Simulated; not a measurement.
GaAs held on (001) InP takes an in-plane strain of +3.74 % and relaxes by -3.25 % along the normal; a/√2 of the free crystal is 4.064 Å.

All values below come from PBE (plane waves to 420 eV, PAW). Scalar-relativistic, without spin–orbit coupling. Its k-point mesh 7×7×6, Fermi–Dirac width 0.01 eV.

Q: Find the Poisson ratio that this response implies and the critical thickness by Matthews and Blakeslee for 60° dislocations in a single layer, h = b (1 − ν/4) [ln(h/b) + 1] / [4π f (1 + ν)].

A: ε⊥/ε∥ = −2ν/(1 − ν) gives ν = 0.30 (an average over this finite strain, with about 0.1 % of mesh error in the strains). With b = a/√2 = 4.06 Å and f = 0.0374, iteration ends at h ≈ 13 Å. The formula is an equilibrium bound; grown layers often stay strained beyond it.
